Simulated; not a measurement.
A self-consistent single point of GaTc (P-6m2, 2 atoms in the cell) with the unnamed code.

Method of the run: LDA (PW92), PAW files (plane waves; the unnamed code).

```
GaTc
1.0
    2.83371     0.00000     0.00000
   -1.41686     2.45407     0.00000
    0.00000     0.00000     4.04042
Ga Tc
1 1
Cartesian
  1.41686   0.81802   2.02021
  0.00000   1.63604   0.00000
```

Reference input (self-consistent single point, DFT, PBEsol, plane waves, PAW files): kpoints.mp_grid.grid = 11 11 7; hamiltonian.xc = pbesol; hamiltonian.pseudopotentials = {kind: paw} (the program's default PAW files); scf.occupations.method = fermi_dirac; scf.occupations.width = 0.136 eV. This run's input differs from it in these lines:

Unnamed-code input:
```diff
@@ -11,3 +11,3 @@
 hamiltonian:
-  xc: pbesol
+  xc: lda
   pseudopotentials: { paw: { folder: ./paw }, kind: paw }
```

Log, with long lists cut:

```
SCF iter   1: F=—  HF=-8988.809533 eV  |F-HF|=—  |Δ(HF+E_count)|=         —  Δρ=4.33e-2  dr2=8.43e-1  ethr=3.10e-3  ⟨swp⟩=4.4  Hψ=4827  notcnv=0
all-band conjugate gradients solve this SCF's bands
preconditioner: auto → none
SCF iter   2: F=—  HF=-8988.647138 eV  |F-HF|=—  |Δ(HF+E_count)|=   1.62e-1  Δρ=2.95e-2  dr2=4.31e-1  ethr=3.01e-3  ⟨swp⟩=2.4  Hψ=2062  notcnv=0
SCF iter   3: F=—  HF=-8988.533793 eV  |F-HF|=—  |Δ(HF+E_count)|=   1.13e-1  Δρ=8.08e-3  dr2=1.69e-2  ethr=1.54e-3  ⟨swp⟩=2.1  Hψ=2077  notcnv=0
SCF iter   4: F=—  HF=-8988.522857 eV  |F-HF|=—  |Δ(HF+E_count)|=   1.09e-2  Δρ=2.27e-3  dr2=5.96e-4  ethr=6.05e-5  ⟨swp⟩=2.0  Hψ=2490  notcnv=0
SCF iter   5: F=—  HF=-8988.522866 eV  |F-HF|=—  |Δ(HF+E_count)|=   8.65e-6  Δρ=6.03e-4  dr2=4.55e-5  ethr=2.13e-6  ⟨swp⟩=2.1  Hψ=1605  notcnv=0
SCF iter   6: F=—  HF=-8988.522921 eV  |F-HF|=—  |Δ(HF+E_count)|=   5.53e-5  Δρ=5.83e-5  dr2=4.90e-7  ethr=1.62e-7  ⟨swp⟩=2.0  Hψ=1761  notcnv=0
SCF iter   7: F=-8988.522921 eV  HF=-8988.522921 eV  |F-HF|=1.30e-8  |Δ(HF+E_count)|=   7.08e-8  Δρ=1.11e-5  dr2=2.62e-8  ethr=3.57e-10  ⟨swp⟩=5.3  Hψ=5376  notcnv=0
SCF 1 converged in 7 iterations: F = -8988.522921 eV  dr2 = 2.62e-8
Free energy (F): -8988.522921 eV
Internal energy: -8988.422665 eV  (E = F + TS)
E sigma→0 (E₀):  -8988.472793 eV
Entropy (-TS):   -0.100256 eV (-50.128 meV/atom)
Fermi energy:    17.902510 eV
--- Forces (eV/Å), atoms counted from 1 ---
  atom   1  Ga    -0.00000000    -0.00000000     0.00000000
  atom   2  Tc     0.00000000     0.00000000     0.00000000
--- Stress (GPa, compression-positive) ---
       -2.143661      -0.000000       0.000000
        0.000000      -2.143661       0.000000
        0.000000       0.000000      -0.495373
  P = ⅓ Tr σ = -1.5942 GPa (-15.942 kbar)
  The stress holds the Pulay correction. Without it, at fixed plane waves, as pw.x and ABINIT print it: P = -1.6385 GPa
```

The run converged in 7 iterations. Against the reference run the pressure goes from 3.36 to -1.59 GPa.

The starting cell comes from a database of computed structures (which also holds hypothetical and non-ambient phases and stackings), without a prior relaxation at this level. Its lattice was rescaled by a random factor within 2.5 % of one. Spin polarisation is off. The unnamed code's pressure includes its estimate of the finite-basis (Pulay) stress.
